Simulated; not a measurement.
Consider a periodic stack without vacuum, C49 TiSi2 (0 1 0) on Si0.5Ge0.5, ordered in pairs of (001) planes (0 0 1), Ga on 2 of 4 substrate sites at each interface (film strained to the substrate, started from cuts of the bulks and a machine-learned relaxation; slabs Ga4Ge20Si16 and Ti20Si40, which can lie off the formulas): substrate slab Ga4Ge20Si16, film Ti20Si40, surface cells [[-2, -2], [2, 0]] and [[2, -1], [1, 2]], film strained by -1.0 and -0.2 %, outermost planes Ge/Ge and Si/Si as cut, which need not be the usual terminations and can put a slab off its formula. Its start:

```xyz
100
Lattice="7.9157 0.0000 -0.0287 0.0000 7.9266 -0.0094 -2.7449 -2.0162 28.4762" Properties=species:S:1:pos:R:3 pbc="T T T"
Ga     3.6497    -0.3580     0.6641
Ge     3.7045     4.3979     0.9227
Ge    -0.2120    -0.4397     0.9635
Ga    -0.2705     3.4467     0.8880
Ge     1.7937    -0.1579     2.4038
Ge     1.7255     3.8892     2.3609
Ge     5.5904    -0.1764     2.2968
Ge     5.6998     3.8466     2.3619
Ge     3.8680    -0.0863     6.5347
Ge     3.8750     3.8578     6.5438
Ge    -0.1166    -0.0591     6.5419
Ge    -0.1267     3.8469     6.5243
Ge     1.8910    -0.0553     8.0147
Ge     1.8740     3.8959     8.0062
Ge     5.8509    -0.0581     8.0419
Ge     5.8660     3.8988     8.0482
Ge     4.0872    -0.0377    12.1448
Ge     3.6995     3.9156    12.2719
Ge     0.3076    -0.0531    12.2507
Ge    -0.0559     3.8843    12.1365
Ga     2.3145     0.1011    13.8798
Ge     1.6539     3.8308    13.9741
Ge     6.1416    -0.1910    13.5611
Ga     5.8282     3.8573    13.5473
Si     1.7869     5.8230     3.8428
Si     1.8095     1.8873     3.7675
Si     5.7480     5.8259     3.7900
Si     5.7234     1.8284     3.7351
Si     3.7843     1.8868     5.0991
Si     3.7937     5.8381     5.1311
Si    -0.1819     1.8810     5.0693
Si    -0.1905     5.8595     5.1442
Si     1.9706     5.8830     9.4250
Si     1.9620     1.9286     9.4394
Si     5.9240     5.8888     9.4689
Si     5.9116     1.9159     9.4744
Si     3.9222     1.9683    10.7853
Si     3.9274     5.8623    10.7779
Si     0.0149     1.8808    10.7861
Si     0.0327     5.9160    10.7858
Ti    -1.7269     2.0182    26.8682
Ti     1.4438     3.6049    27.0071
Ti    -0.3024    -1.2486    26.8882
Ti     4.6527     5.2067    26.8105
Ti     3.2668     0.5099    26.8919
Ti     3.7162     2.7373    22.8764
Ti    -0.9869     4.3091    22.8645
Ti     5.3642    -0.4355    22.8121
Ti     2.1355     5.9067    22.9005
Ti     0.5737     1.1583    22.9237
Si    -1.8073     1.9465    22.2544
Si     1.3608     3.5483    22.2891
Si    -0.1966    -1.2118    22.2432
Si     4.5336     5.0764    22.2853
Si     2.9535     0.3479    22.3769
Si     3.8659     2.9567    27.7526
Si    -0.9826     4.3081    27.9073
Si     5.4467    -0.4439    27.9318
Si     2.2264     6.1001    27.0386
Si     0.7175     1.0867    27.2970
Si     4.6271     1.2004    24.8189
Si    -0.1376     2.7855    24.9452
Si    -1.7424     5.9404    24.8313
Si     2.9941     4.3513    24.9209
Si     1.4434    -0.3887    24.9995
Si     5.3592     3.5665    24.8670
Si     0.6090     5.1304    24.9781
Si    -0.9613     0.3771    24.9255
Si     3.7974    -1.1759    24.8542
Si     2.1829     1.9766    25.0085
Ti     4.4348     1.0951    20.1335
Ti    -0.2057     2.7057    20.1213
Ti    -1.8796     5.8911    20.1565
Ti     2.8877     4.2885    20.0744
Ti     1.3299    -0.4272    20.0732
Ti     5.3159     3.3978    16.1681
Ti     0.3464     5.0092    16.0985
Ti    -1.2069     0.3141    16.1316
Ti     3.7666     6.8105    16.0646
Ti     2.1397     1.9642    15.9376
Si     4.4663     1.2412    14.9558
Si    -0.3246     2.6003    15.1362
Si     5.9824     5.8096    15.0821
Si     2.9477     4.4159    16.1181
Si     1.2208    -0.4945    16.0439
Si     5.2863     3.4888    20.6282
Si     0.5272     5.0979    20.6546
Si    -1.0539     0.3455    20.6410
Si     3.6567    -1.2632    20.7672
Si     2.1178     1.9066    20.7691
Si     6.0466     1.9067    18.1425
Si     1.2989     3.4870    18.0024
Si    -0.3171    -1.2551    18.1181
Si     4.4821     5.1111    18.0568
Si     2.8684     0.3648    18.0082
Si     3.6569     2.6875    18.0755
Si    -1.0876     4.2870    18.1516
Si     5.2327    -0.4504    18.1093
Si     2.0709     5.8894    18.0352
Si     0.5024     1.1530    17.9770
```

The start was prepared with a machine-learned potential, and the result is one local minimum, with the in-plane cell held and forces under 0.04 eV/Å; the film can end far from its bulk form.

Level of theory: PBE (plane waves to 420 eV, PAW). No spin–orbit coupling; the runs are not spin-polarised; PBE gaps are too small against experiment. Its k-point mesh 4×4×1, Fermi–Dirac width 0.05 eV.

Q: Predict the relaxed interface.

A: 
```
Quantity                                                                                    Value
--------------------------------------------------------------------------------  ---------------
interface area                                                                            62.7 Å²
period                                                                                    28.45 Å
heights between the nearest atoms of the two slabs at the two interfaces          1.61 and 1.62 Å
Ga–Si contacts across the interfaces within 1.22 times the sum of covalent radii   8, mean 2.59 Å
Ga–Ti contacts across the interfaces within 1.22 times the sum of covalent radii   8, mean 3.04 Å
Ge–Si contacts across the interfaces within 1.22 times the sum of covalent radii   4, mean 2.47 Å
Ge–Ti contacts across the interfaces within 1.22 times the sum of covalent radii   4, mean 2.75 Å
```
